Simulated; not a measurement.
## WC: Sn on a C site, symmetric start

Base system: a 16-atom supercell of WC (space group P-6m2, No. 187; a = 2.9219 Å, c = 2.8471 Å) at its relaxed geometry.

The change: a neutral Sn on a C site, symmetric start, atoms relaxed at fixed cell.

All numbers come from PBE, no SOC. Γ-centred 8×8×8 mesh, Fermi–Dirac width 0.05 eV.

```json
[
 {"quantity": "pressure", "base": "0.0 GPa", "changed": "44.2 GPa", "shift": "+44.2 GPa"},
 {"quantity": "energy gained by relaxation", "base": "–", "changed": "6.41 eV", "shift": "–"},
 {"quantity": "largest displacement of a host atom from its site in the perfect cell", "base": "–", "changed": "0.25 Å", "shift": "–"},
 {"quantity": "mean distance from the defect site to its nearest host atoms", "base": "2.21 Å", "changed": "2.40 Å", "shift": "+0.19 Å"}
]
```

Final structure:

```yaml
crystal:
  lattice:
    - [5.84370, 0.00000, -2.84710]
    - [-2.92185, 5.06079, 0.00000]
    - [1.46093, -2.53040, 5.69420]
  atoms:
    - { symbol: W, position: [0.96458, 0.96295, 0.96133] }
    - { symbol: W, position: [0.97464, 0.24266, 0.51068] }
    - { symbol: W, position: [0.00929, 0.50841, 0.00753] }
    - { symbol: W, position: [0.00282, 0.75130, 0.49978] }
    - { symbol: W, position: [0.51320, 0.10353, 0.23661] }
    - { symbol: W, position: [0.51317, 0.36948, 0.77468] }
    - { symbol: W, position: [0.51320, 0.64628, 0.23661] }
    - { symbol: W, position: [0.51317, 0.91837, 0.77468] }
    - { symbol: Sn, position: [0.33017, 0.37205, 0.41392] }
    - { symbol: C, position: [0.32934, 0.61783, 0.90633] }
    - { symbol: C, position: [0.33988, 0.88028, 0.42067] }
    - { symbol: C, position: [0.32506, 0.12302, 0.92099] }
    - { symbol: C, position: [0.82482, 0.49125, 0.66252] }
    - { symbol: C, position: [0.84425, 0.75887, 0.17223] }
    - { symbol: C, position: [0.82482, 0.99609, 0.66252] }
    - { symbol: C, position: [0.84425, 0.25762, 0.17223] }
```

In so small a cell the defect repeats every few ångströms: this is an ordered compound, not a dilute defect. The defect started on the symmetric site and kept its symmetry, so it may sit on a saddle. All final runs are without spin polarisation. The defect cell is not spin-polarised.
